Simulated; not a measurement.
Effect of one layer a cell, next layer not shifted, start P-3m1 on Bi2Te3

The parent structure is Bi2Te3 in the Bi2Te3 type structure (space group R-3m, No. 166; a = 4.3945 Å, c = 31.3843 Å (hexagonal axes)).

Perturbation: the layers are restacked (one layer a cell, next layer not shifted, start P-3m1; a/√3 is a third of the long diagonal of a hexagonal layer's cell, and shifts in brackets are in units of the in-plane vectors) and relaxed.

Level of theory: plane-wave PAW DFT at the r2SCAN+rVV10 level (unnamed code 500 eV), no SOC. Γ-centred 9×9×3 mesh, Fermi–Dirac width 0.05 eV, for the changed cell.

| quantity | base | changed | shift |
|---|---|---|---|
| volume per atom | 34.99 Å³ | 35.67 Å³ | +0.68 Å³ |
| density | 7.60 g/cm³ | 7.46 g/cm³ | -0.14 g/cm³ |
| energy relative to the base (σ→0) | 0 meV/atom | +6 meV/atom | +6 meV/atom |
| band gap | 0.68 eV | 0.87 eV | +0.19 eV |
| gap character (in this cell's own zone, which can be folded) | direct at Γ | direct at Γ | – |
| gap between layers | – | 3.22 Å | – |
| layer repeat distance | – | 10.76 Å | – |

Cost of the whole job for the changed cell (relaxation, final SCF and bands): around 7 core-minutes (rough).

With Bi and Te present, leaving out spin-orbit coupling can change the band edges. Whether these cells are dynamically stable was not tested. Labels are those of the standard path for the cell's own space group.
